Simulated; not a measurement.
(MgTe)5/(CdTe)3 wurtzite (10-10) superlattice on CdTe (MgTe and CdTe held in this type, which need not be the stable form), space group Pmn2_1.

```
CELL_PARAMETERS angstrom
      4.67520     0.00000     0.00000
      0.00000     7.66540     0.00000
      0.00000     0.00000    31.73763
ATOMIC_POSITIONS crystal
  Mg 0.00000 0.00124 0.00069
  Te 0.00000 0.37233 0.00217
  Mg 0.50000 0.50121 0.04181
  Te 0.50000 0.87272 0.04051
  Mg 0.50000 0.00073 0.12396
  Te 0.50000 0.37309 0.12533
  Mg 0.00000 0.50087 0.16542
  Te 0.00000 0.87314 0.16406
  Mg 0.00000 0.00104 0.24750
  Te 0.00000 0.37334 0.24889
  Mg 0.50000 0.50104 0.28897
  Te 0.50000 0.87334 0.28758
  Mg 0.50000 0.00087 0.37104
  Te 0.50000 0.37314 0.37241
  Mg 0.00000 0.50073 0.41251
  Te 0.00000 0.87309 0.41114
  Mg 0.00000 0.00121 0.49466
  Te 0.00000 0.37272 0.49595
  Mg 0.50000 0.50124 0.53578
  Te 0.50000 0.87233 0.53430
  Cd 0.50000 0.00196 0.61927
  Te 0.50000 0.37727 0.61935
  Cd 0.00000 0.50203 0.66205
  Te 0.00000 0.87685 0.66188
  Cd 0.00000 0.00282 0.74690
  Te 0.00000 0.37736 0.74708
  Cd 0.50000 0.50282 0.78957
  Te 0.50000 0.87736 0.78939
  Cd 0.50000 0.00203 0.87442
  Te 0.50000 0.37685 0.87459
  Cd 0.00000 0.50196 0.91720
  Te 0.00000 0.87727 0.91712
```

Method: PBE (plane waves to 420 eV, PAW). No spin–orbit coupling; with elements this heavy it can move edges by tenths of an eV. Its k-point mesh 5×3×1, Fermi–Dirac width 0.01 eV.

Problem. List the levels next to the gap at Γ of this cell's own (folded) zone, from the top of the valence band (the table ends after a fixed count of bands, which can cut a degenerate set).

Solution. 
```
band  E − E_v (eV)
----  ------------
v4          -0.222
v3          -0.147
v2          -0.069
v1           0.000
c1           1.176
c2           1.960
c3           2.068
c4           2.157
```
